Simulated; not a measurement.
The parent structure is Be₂C (space group Fm-3m, No. 225).

```
Be2C
1.0
    0.00000     2.16425     2.16425
    2.16425     0.00000     2.16425
    2.16425     2.16425     0.00000
Be C
2 1
Direct
  0.25000   0.25000   0.25000
  0.75000   0.75000   0.75000
  0.00000   0.00000   0.00000
```

Cartesian axes are those of the cell as printed.

The values are results of Kohn–Sham DFT with the PBE functional, run with PAW and 420 eV plane waves, no spin-orbit coupling, not measurements.

Strains are applied to the cell and any free atomic positions relax; under biaxial strain the out-of-plane vector relaxes too.

One change was made to it. Results:

| quantity | base | after |
|---|---|---|
| volume per atom | 6.76 Å³ | 6.96 Å³ |
| valence-band top at Γ (three highest levels, from the VBM) | 0.00, 0.00, 0.00 eV | 0.00, -0.13, -0.13 eV |
| pressure (mean of the normal stresses, compression positive) | -0.01 GPa | -5.55 GPa |

**Question.** What was done to the base?
(A) biaxial strain +1.50 %, plane normal [001], relaxed out of plane
(B) biaxial strain +2.00 %, plane normal [001], relaxed out of plane
(C) biaxial strain +3.00 %, plane normal [001], relaxed out of plane

**Answer.** A, biaxial strain +1.50 %, plane normal [001], relaxed out of plane. For comparison, the valence-band top at Γ in the other runs: biaxial strain +3.00 %, plane normal [001], relaxed out of plane gives 0.00, -0.24, -0.24 eV; biaxial strain +2.00 %, plane normal [001], relaxed out of plane gives 0.00, -0.17, -0.17 eV.

The levels and masses belong to the bands next to the band gap. Stability against distortions was not tested.
